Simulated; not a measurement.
Base system: PtS₂ in the CdI2 type structure (space group P-3m1, No. 164; layered, stacked along the Cartesian z axis).

```xyz
3
Lattice="3.5836 0.0000 0.0000 -1.7918 3.1035 0.0000 0.0000 0.0000 4.6568" Properties=species:S:1:pos:R:3 pbc="T T T"
Pt     0.0000     0.0000     0.0000
S      1.7918     1.0345     1.2060
S      0.0000     2.0690     3.4508
```

Cartesian axes are those of the cell as printed.

Level of theory: plane-wave PAW DFT at the PBE-D3(BJ) level (unnamed code 420 eV), spin-orbit coupling left out.

Before the change:

- Pressure = 0.0 GPa

Modification: the cell is stretched by 0.50 % along z with no lateral relaxation; the atoms relax in the strained cell.

**Question.** Estimate the effect on the pressure.

**Answer.** The pressure (mean of the normal stresses, compression positive) goes from zero to -0.2 GPa.

**Question.** What does the calculation give for the energy relative to the base after the change?

**Answer.** The energy hardly moves.

No phonon test of stability was made. All final runs are without spin polarisation. Gaps under 0.05 eV, about the width of the smearing, are given as zero.
